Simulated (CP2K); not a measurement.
A self-consistent single point of SiPb3 (P6_3/mmc, 8 atoms in the cell) with CP2K.

Computed with PBEsol, GPW, DZVP-MOLOPT-SR-GTH basis, GTH-PBE potentials (GTH_POTENTIALS) in CP2K.

```
CELL_PARAMETERS angstrom
      6.88271     0.00000     0.00000
     -3.44136     5.96060     0.00000
      0.00000     0.00000     5.49297
ATOMIC_POSITIONS crystal
  Si 0.66667 0.33333 0.25000
  Si 0.33333 0.66667 0.75000
  Pb 0.34558 0.17279 0.75000
  Pb 0.65442 0.82721 0.25000
  Pb 0.17279 0.34558 0.25000
  Pb 0.82721 0.65442 0.75000
  Pb 0.82721 0.17279 0.75000
  Pb 0.17279 0.82721 0.25000
```

Reference input (self-consistent single point, DFT PBEsol, GPW, DZVP-MOLOPT-SR-GTH basis, GTH-PBE potentials (GTH_POTENTIALS)): CUTOFF = 400 Ry; REL_CUTOFF = 40 Ry; SMEAR/METHOD = MARZARI_VANDERBILT; SIGMA = 0.136 eV; KPOINTS/SCHEME = MACDONALD 4 4 4 0.125 0.125 0.125; XC_FUNCTIONAL = PBE:PBESOL; Si/BASIS_SET = DZVP-MOLOPT-SR-GTH; Si/POTENTIAL = GTH-PBE-q4; Pb/BASIS_SET = DZVP-MOLOPT-SR-GTH; Pb/POTENTIAL = GTH-PBE-q4; METHOD = GPW; EPS_DEFAULT = 1e-10. This run's input differs from it in these lines:

```diff
@@ -35,3 +35,3 @@
         METHOD MARZARI_VANDERBILT
-        SIGMA [eV] 0.136
+        SIGMA [eV] 0.025
       &END SMEAR
```

Output, abridged:

```
 SCF WAVEFUNCTION OPTIMIZATION

  Step     Update method      Time    Convergence         Total energy    Change
     1 NoMix/Diag. 0.30E+00      -     0.43613933       -29.4418381181 -2.94E+01
     2 Broy./Diag. 0.30E+00      -     0.01473108       -29.6289789648 -1.87E-01
     3 Broy./Diag. 0.30E+00      -     0.01413818       -29.3064692071  3.23E-01
     4 Broy./Diag. 0.30E+00      -     0.00603072       -29.1916268168  1.15E-01
     5 Broy./Diag. 0.30E+00      -     0.00037031       -29.1759968161  1.56E-02
     6 Broy./Diag. 0.30E+00      -     0.00022125       -29.1718708474  4.13E-03
     7 Broy./Diag. 0.30E+00      -     0.00005838       -29.1708053295  1.07E-03
     8 Broy./Diag. 0.30E+00      -     0.00002753       -29.1706206866  1.85E-04
     9 Broy./Diag. 0.30E+00      -     0.00000377       -29.1705493684  7.13E-05
    10 Broy./Diag. 0.30E+00      -     0.00000115       -29.1705350668  1.43E-05
    11 Broy./Diag. 0.30E+00      -     0.00000016       -29.1705355034 -4.37E-07
  *** SCF run converged in    11 steps ***

  Overlap energy of the core charge distribution:               0.00000000001462
  Self energy of the core charge distribution:                -64.37201726161372
  Core Hamiltonian energy:                                     12.76486330301793
  Hartree energy:                                              30.65619089463533
  Exchange-correlation energy:                                 -8.21955374148709
  Smearing free energy correction:                             -0.00001869792793
  Fermi energy:                                                 0.17124573411001

  Total energy:                                               -29.17053550344557

 ENERGY| Total FORCE_EVAL ( QS ) energy [hartree]            -29.170535706012345

 FORCES| Atomic forces [hartree/bohr]
   [... lines left out ...]

 STRESS| Analytical stress tensor [bar]
 STRESS|                        x                   y                   z
 STRESS|      x       -4.10912260852E+03  -2.36184360045E+00   5.62357527675E-09
 STRESS|      y       -2.36184360045E+00  -4.11237094537E+03  -3.77238688104E-09
 STRESS|      z        5.62357527675E-09  -3.77238688104E-09  -8.86863541359E+03
 STRESS| 1/3 Trace                                            -5.69670965583E+03
```

The run converged in 11 iterations. Against the reference run the free energy is nearly the same (within 1 meV/atom), the pressure hardly changes (-0.64 to -0.57 GPa) and the largest force goes from 0.025 to 0.009 eV/Å. Both runs use the same coarse 4×4×4 k-mesh, on which so narrow a smearing samples a metal's Fermi surface poorly, so the small shifts in force and pressure may partly be mesh error and don't show that the narrower width is more accurate.

The starting cell comes from a database of computed structures (which also holds hypothetical and non-ambient phases and stackings), without a prior relaxation at this level. Values carry the incompleteness of an atom-centred basis. The potentials were made for another functional than the one used.

Cost on one core of a shared machine: roughly 50 s.
